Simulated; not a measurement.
# Bare Al wire along [110], 9 atoms a period

Level of theory: PBE (plane waves to 420 eV, PAW). Mesh 1×1×22. No spin polarisation. One-dimensional cell, images about 11 Å apart. An idealised model, cut from the bulk lattice. Only distortions within the start's symmetry and period were free. Buckling under compression is shut out by symmetry and the short period.

period along the axis (9 atoms): 2.681 Å
largest distance between nuclei across the axis: 8.16 Å
energy over the bulk Al: +445 meV/atom
PBE gap: none (under 0.01 eV)
crossings of the Fermi level between Γ and the zone edge (49 points): 6, each for both spins (ideal conductance 6 × 2e²/h)
axial stiffness dF/dε: 103 nN

```xyz
9
Lattice="17.0000 0.0000 0.0000 0.0000 19.5000 0.0000 0.0000 0.0000 2.6814" Properties=species:S:1:pos:R:3 pbc="T T T"
Al     5.7107     9.7500     2.6814
Al     7.0796     7.6504     1.3407
Al     7.0796    11.8496     1.3407
Al     8.5000     5.6704     0.0000
Al     8.5000     9.7500     0.0000
Al     8.5000    13.8296     0.0000
Al     9.9204     7.6504     1.3407
Al     9.9204    11.8496     1.3407
Al    11.2893     9.7500     0.0000
```
